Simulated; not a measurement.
An input (PBEsol, PAW, cutoff 420 eV, no spin-orbit coupling):

Input:
```yaml
crystal:
  lattice:
    - [3.7366535606, -0.1404981739, 0]
    - [-0.1404981739, 3.7366535606, 0]
    - [0, 0, 6.1627403647]
  atoms:
    - { symbol: Bi, position: [0, 0.5, 0.7898398966] }
    - { symbol: Bi, position: [0.5, 0, 0.2101601034] }
    - { symbol: O, position: [0, 0, 0] }
    - { symbol: O, position: [0.5, 0.5, 0] }
    - { symbol: F, position: [0.5, 0, 0.6494461988] }
    - { symbol: F, position: [0, 0.5, 0.3505538012] }
basis: { ecutwfc: 420, ecutrho_ratio: 4, xc_grid: 2, fft_grid_basis: typed }
kpoints: { mp_grid: { grid: [9, 9, 6] } }
hamiltonian:
  xc: pbesol
  dispersion: none
  pseudopotentials: { kind: paw }
scf: { occupations: { method: fermi_dirac, width: 0.05 }, convergence: { dr2_threshold: 0.0000000006 } }
relax: { f_tol: 0.005, max_steps: 50 }
output: { forces: true, stress: true }
checkpoint: { write: state.ck, write_every: 1000 }
```

Q: Which symmetry and how many k-points will the program report, and about how many plane waves at Γ?

A: Space group Cmme (ITA 67) with 8 operations, k-points 100 of 486, and 1685 plane waves at Γ.

Q: And the final pressure?

A: 0.52 GPa (compression positive).

The cells carry an imposed strain or load. Whether these cells are dynamically stable was not tested. The cell was made from BiOF (space group P4/nmm, No. 129) by this change: tensor shear ε_xy = −3.76 %.
